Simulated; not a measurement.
Here is the system:

End structure of a constructed model of the (110) surface of bcc Mo, a layer of Mn in place of the third plane (bottom of the slab: a bare face, its two planes held):

```
CELL_PARAMETERS angstrom
      2.73735     0.00000     0.00000
     -0.91245     2.58080     0.00000
      0.00000     0.00000    27.00000
ATOMIC_POSITIONS crystal
  Mo 0.50000 0.50000 0.29639
  Mo 0.00000 0.00000 0.37916
  Mo 0.50000 0.50000 0.46172
  Mn 0.00000 0.00000 0.53647
  Mo 0.50000 0.50000 0.61187
  Mo 0.00000 0.00000 0.69085
```

Model: 6-atom slab, 11.0 Å thick at the start with caps and adatoms (thin: gaps and levels are the slab's own), 14x14x1 mesh, Fermi-Dirac 0.1 eV, dipole correction, 2 atoms held, the rest relaxed; start symmetry kept, larger cells not searched; spin-polarised, ending with about 1.8 μB a cell; orders that need a larger cell were not tried, no spin-orbit, no U. In PBE it is, or lies within 0.01 eV a 1x1 cell of, the lowest of the 2 structures of its composition computed so far; subsurface sites and larger cells were not tried.

Problem. Give the work function of the top face at the level the program with PBE.

Solution. 4.56 eV
